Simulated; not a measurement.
We consider fluorite HgF2, described by HSE06-D3(BJ) (plane waves, PAW).

Run with plane-wave cutoff 460 eV, 8×8×8 k mesh, Fermi–Dirac smearing 0.01 eV, scalar-relativistic PAW data made under PBE.

Cell (relaxed at this level):

Space group Fm-3m (No. 225); a = 5.5271 Å, b = 5.5271 Å, c = 5.5271 Å, α = 90.00°, β = 90.00°, γ = 90.00°

```
atom  site  symmetry       x       y       z
----  ----  --------  ------  ------  ------
Hg      4a      m-3m  0.0000  0.0000  0.0000
F       8c      -43m  0.2500  0.2500  0.2500
```
(The calculation used a cell of 3 atoms; values per cell refer to that cell.)

Question: Predict the bulk modulus B0, band gap and pressure derivative B′ of the bulk modulus.

Answer: 
* **bulk modulus B0**: 105 GPa
* **band gap**: 2.90 eV (on the SCF k mesh)
* **pressure derivative B′ of the bulk modulus**: 4.9

Spin–orbit coupling is not included.

The computed numbers hold no vibrational or temperature effects.

Cost on a shared machine: very roughly 10 core-minutes.
